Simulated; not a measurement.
## A computed series for WS2: response to strain

Take WS₂ (space group P6_3/mmc, No. 194; a = 3.115 Å, c = 11.772 Å; layered, stacked along the Cartesian z axis) as the base. Axes: x lies along a and z along c of the hexagonal cell.

Strains are applied to the cell and any free atomic positions relax; under biaxial strain the out-of-plane vector relaxes too.

The values are results of PBEsol-D3(BJ), spin-orbit coupling left out, not measurements.

Notes on the quantities. in-plane stress: mean in-plane stress (compression positive).

| case | ratio −ε⊥/ε∥ | in-plane stress | band gap |
|---|---|---|---|
| base | – | – | 0.65 eV |
| biaxial strain −3.00 %, plane normal [001], relaxed out of plane | 0.34 | +11.1 GPa | 0.68 eV |
| biaxial strain −2.40 %, plane normal [001], relaxed out of plane | 0.34 | … | … |
| biaxial strain −1.80 %, plane normal [001], relaxed out of plane | 0.33 | +6.3 GPa | 0.66 eV |
| biaxial strain −1.20 %, plane normal [001], relaxed out of plane | 0.33 | +4.1 GPa | 0.66 eV |
| biaxial strain −0.60 %, plane normal [001], relaxed out of plane | – | +2.0 GPa | 0.65 eV |

Question: What belongs in the blanks?

Answer: 
- biaxial strain −2.40 %, plane normal [001], relaxed out of plane, in-plane stress: +8.6 GPa
- biaxial strain −2.40 %, plane normal [001], relaxed out of plane, band gap: 0.67 eV

With W present, leaving out spin-orbit coupling can change the band edges. Gaps are read on the SCF mesh and a high-symmetry path. No phonon test of stability was made.
